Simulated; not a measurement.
Run on CsH in the CsCl-type structure, its high-pressure phase (rock salt is the ambient one; Pm-3m, 2 atoms in the cell): zone-centre phonon calculation.

Method: LDA (PW92), default PAW files made with PBE (plane waves).

```yaml
crystal:
  lattice:
    - [3.79932, 0.00000, 0.00000]
    - [0.00000, 3.79932, 0.00000]
    - [0.00000, 0.00000, 3.79932]
  atoms:
    - { symbol: Cs, position: [0.00000, 0.00000, 0.00000] }
    - { symbol: H, position: [0.50000, 0.50000, 0.50000] }
```

Reference input (self-consistent single point, DFT, LDA (PW92), plane waves, default PAW files made with PBE): basis.ecutwfc = 30.9 Ry; kpoints.mp_grid.grid = 7 7 7; hamiltonian.xc = lda; hamiltonian.pseudopotentials = {kind: paw} (the program's default PAW files); scf.occupations.method = fixed. This run's input differs from it in these lines:

Input:
```diff
@@ -11,3 +11,3 @@
 kpoints:
-  mp_grid: { grid: [7, 7, 7] }
+  mp_grid: { grid: [12, 12, 12] }
 hamiltonian:
@@ -17,6 +17,7 @@
   occupations: { method: fixed }
-output:
-  forces: true
-  eigenvalues: true
-  stress: true
+phonons:
+  method: dfpt
+  qmesh: [2, 2, 2]
+  dielectric: true
+  rigid_motions: translations
```

Output, abridged:

```
SCF iter   1: F=—  HF=-5520.934367 eV  |F-HF|=—  |Δ(HF+E_count)|=         —  Δρ=8.78e-3  dr2=5.11e-2  ethr=1.77e-3  ⟨swp⟩=4.3  Hψ=11286  notcnv=0  defer=350
all-band conjugate gradients solve this SCF's bands
preconditioner: auto → none
SCF iter   2: F=—  HF=-5520.916180 eV  |F-HF|=—  |Δ(HF+E_count)|=   1.82e-2  Δρ=1.49e-3  dr2=1.03e-3  ethr=5.11e-4  ⟨swp⟩=2.0  Hψ=3719  notcnv=0  defer=383
SCF iter   3: F=—  HF=-5520.915987 eV  |F-HF|=—  |Δ(HF+E_count)|=   1.92e-4  Δρ=5.93e-4  dr2=1.31e-4  ethr=1.03e-5  ⟨swp⟩=1.9  Hψ=2015  notcnv=0  defer=389
SCF iter   4: F=—  HF=-5520.915983 eV  |F-HF|=—  |Δ(HF+E_count)|=   4.56e-6  Δρ=8.53e-5  dr2=1.72e-6  ethr=1.31e-6  ⟨swp⟩=2.1  Hψ=2632  notcnv=0  defer=229
SCF iter   5: F=—  HF=-5520.915983 eV  |F-HF|=—  |Δ(HF+E_count)|=   2.59e-7  Δρ=1.54e-5  dr2=1.36e-7  ethr=1.72e-8  ⟨swp⟩=2.0  Hψ=2556  notcnv=0  defer=95
SCF iter   6: F=—  HF=-5520.915983 eV  |F-HF|=—  |Δ(HF+E_count)|=   1.97e-8  Δρ=1.32e-6  dr2=8.30e-10  ethr=1.36e-9  ⟨swp⟩=2.0  Hψ=2557  notcnv=0  defer=17
SCF iter   7: F=-5520.915983 eV  HF=-5520.915983 eV  |F-HF|=3.46e-11  |Δ(HF+E_count)|=  2.26e-10  Δρ=2.91e-7  dr2=4.63e-11  ethr=1.00e-12  ⟨swp⟩=8.2  Hψ=11772  notcnv=0
SCF 1 converged in 7 iterations: F = -5520.915983 eV  dr2 = 4.63e-11
DFPT response loops at Γ: preconditioner auto → none (the input reference at scf.mixing.eps_inf says where Resta's filter doesn't serve); β = 0.50 …
── the response to a field inside a basis, on 12×12×12 k-points: an SCF that follows is theirs, and a resumed run solves both again ──
Crystal: 2 atoms, lattice volume = 54.842 Å³
Bands: 6, of which v1, the nominal top of the filled ones, is band 5 counted from 1 (4 counted from 0)
k-points: 56 of 1728
Initial density: handed on by an earlier stage of this run
Initial wavefunctions: pseudopotential atomic-orbital guess (no wavefunctions were taken with the density)
Eigensolver: Dense (56 Hₖ)
   [... lines left out ...]
Free energy (F): -5520.915983 eV
Fermi energy:    4.321724 eV
   [... lines left out ...]
  largest difference from the sums on the solved wave vectors: F 5.26e-2 eV, S 8.54e-5 and C_V 3.17e-5 eV/K
  zero-point energy: 0.089732 eV/cell   skipped modes (ω ≤ 0): 3   left out of the sums: 1.22e-4 of the cell's modes …
```

The run's two self-consistent cycles took 10 iterations in all, 7 of them in the first.

Summary of the result:
| Property | Result |
|---|---|
| Free energy E − TS (on the zero of these files) | -5520.9160 eV |
| Top of the valence band (on the code's own zero) | 4.32 eV |
| Gap on the k-point mesh | 2.33 eV |
| Zone-centre frequencies (cm⁻¹; negative means imaginary) | 0, 0, 0, 296, 296, 296 |
| ε∞ at this k-point mesh, which may be far from converged in small-gap cells (xx, yy, zz) | 3.88, 3.88, 3.88 |
| Born charges at this mesh (mean of the diagonal, e) | Cs 1.16, H -1.16 |

The starting cell comes from a database of computed structures (which also holds hypothetical and non-ambient phases and stackings), without a prior relaxation at this level. Its lattice was rescaled by up to half a per cent. The frequencies listed for the zone centre hold no LO-TO term.

Cost on one core of a shared machine: roughly 2 min.
